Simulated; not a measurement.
## wurtzite GaN (P6_3mc) under hydrostatic pressure

Cell and atoms are relaxed with PBEsol to each stress (compression positive); bands and masses by r2SCAN with spin-orbit coupling, rigid bands (plane waves, PAW).

```
GaN
1.0
    3.18259     0.00000     0.00000
   -1.59130     2.75620     0.00000
    0.00000     0.00000     5.18543
Ga N
2 2
Direct
  0.33333   0.66667   0.99919
  0.66667   0.33333   0.49919
  0.33333   0.66667   0.37581
  0.66667   0.33333   0.87581
```

```tsv
stress (GPa)	ln(V/V₀) (%)	gap (eV)	mean mₑ*
-12.00	7.51	1.825	0.159
-8.00	4.71	2.019	0.172
-4.00	2.23	2.192	0.183
0	0	2.348	0.193
4.00	-2.03	2.489	0.20
8.00	-3.89	2.619	0.21
16.00	-7.24	2.852	0.22
```

 Masses are conductivity masses at 300 K in electron masses, harmonic means over x, y and z.

Problem. Estimate the bulk modulus from the two loads next to zero.

Solution. B ≈ −Δp/Δln V = 8.00 GPa/4.26 % = 188 GPa (PBEsol), a mean over this interval.

Problem. How fast does the gap move on either side of zero load?

Solution. Under tension, (2.192 − 2.348) eV over -4.00 GPa = 39 meV/GPa, or about -7.0 eV per unit ln V; under compression, (2.489 − 2.348) eV over 4.00 GPa = 35 meV/GPa, or about -6.9 eV per unit ln V. The two slopes part by 4 meV/GPa. This is a real curvature: the slope per GPa falls steadily from the strongest tension to the strongest compression in the table, as the crystal stiffens, while the slope per unit ln V hardly changes.

Masses are those of dilute carriers in rigid bands with one relaxation time, without polarons. Third decimals of gaps are kept for the arithmetic. Every relaxation keeps the wurtzite phase (space group P6_3mc under this load), so a transition, a distortion that breaks the symmetry or fracture can't show.
